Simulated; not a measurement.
Partial pair distribution functions of a relaxed model of amorphous gallium oxide (Ga$_{28}$O$_{42}$), broadened by 0.06 Å; density 4.75 g/cm³. Level of theory: PBE, scalar-relativistic without spin-orbit coupling (plane waves to 420 eV, PAW).

It comes from a melt-quench run on a machine-learned potential (CHGNet), relaxed afterwards by DFT. O atoms were pushed apart under 1.9 Å during the dynamics, to hinder bonds among them. The hot cell started wider than the set density and was brought back towards it in steps. It is the lowest in DFT energy of 2 quenches. It is a model cell: composition and starting density were chosen by hand, and all elements were melted together. No dispersion term was used. Its density started from a set value of 4.56 and ended at 4.75 g/cm³. Cooling (nominally 53 K/ps over its main leg) ran many orders faster than in experiment, which tends to leave more defects and strain. Values belong to this one cell and scatter from quench to quench. Volume and shape were free in the relaxation.

```csv
r (Å),g Ga-O,g Ga-Ga,g O-O
1.60,0.01,0.00,0.00
1.70,0.48,0.00,0.00
1.80,5.18,0.00,0.00
1.90,9.46,0.00,0.00
2.00,4.18,0.00,0.00
2.10,1.24,0.00,0.00
2.20,0.24,0.00,0.00
2.30,0.01,0.00,0.00
2.40,0.00,0.00,0.08
2.50,0.00,0.00,0.47
2.60,0.00,0.00,1.06
2.70,0.05,0.15,1.27
2.80,0.14,0.94,2.50
2.90,0.26,1.10,3.03
3.00,0.39,1.06,3.21
3.10,0.41,2.19,2.37
3.20,0.30,3.58,1.79
3.30,0.64,4.04,1.51
3.40,0.87,2.56,0.94
3.50,1.00,1.70,0.79
3.60,1.12,0.86,0.65
3.70,1.18,0.31,0.61
3.80,1.43,0.48,0.53
3.90,1.42,0.61,0.48
4.00,1.12,0.36,0.47
4.10,1.00,0.32,0.54
4.20,1.11,0.32,0.51
4.30,1.30,0.59,0.47
4.40,1.57,1.02,0.59
4.50,1.44,0.66,0.67
4.60,1.35,0.56,0.82
4.70,1.41,0.91,0.88
4.80,1.32,0.96,0.96
```

Within 2.30 Å each Ga has 4.36 O neighbours on average.
